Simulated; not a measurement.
Base system: Pd in the fcc (Cu type) structure (space group Fm-3m, No. 225; relaxed with 0.1 eV smearing).

```
Pd
1.0
    0.00000     1.97275     1.97275
    1.97275     0.00000     1.97275
    1.97275     1.97275     0.00000
Pd
1
Direct
  0.00000   0.00000   0.00000
```

Cartesian axes are those of the cell as printed.

Computed with PBE/PAW, no spin-orbit coupling.

For the base:

| Item | Value |
|---|---|
| Pressure | 0.0 GPa |

Now apply this change: tensile biaxial strain of 0.50 % in the plane normal to [001], as in epitaxy on a mismatched substrate; the out-of-plane cell vector and the atoms relax.

Task: What does the calculation give for the energy relative to the base, out-of-plane strain and pressure after the change?

Result: The energy grows by 0.3 meV/atom; the out-of-plane strain comes out as -0.74 %; the pressure (mean of the normal stresses, compression positive) goes from zero to -0.4 GPa.

Whether these cells are dynamically stable was not tested. The final runs are not spin-polarised.
